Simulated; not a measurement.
Take HgSe in the zinc blende structure (space group F-43m, No. 216; a = 6.2600 Å) as the base. Axes: x, y, z lie along the cube axes.

Calculations: PBE, PAW, 420 eV (scalar-relativistic without spin-orbit coupling).

Before the change:

The shortest interatomic distance is 2.711 Å and the pressure is 0.0 GPa.

One thing is altered: tensile biaxial strain of 1.50 % in the plane normal to [001], as in epitaxy on a mismatched substrate; the out-of-plane cell vector and the atoms relax.

### Question
How does this affect the shortest interatomic distance?

### Answer
The shortest interatomic distance grows by 0.0078 Å to 2.718 Å.

### Question
Predict the new energy relative to the base.

### Answer
The energy grows by 1.5 meV/atom.

### Question
What does the calculation give for the pressure after the change?

### Answer
The pressure (mean of the normal stresses, compression positive) goes from zero to -0.3 GPa.

Stability against distortions was not tested. The final runs are not spin-polarised. Gaps under 0.05 eV, about the width of the smearing, are given as zero.
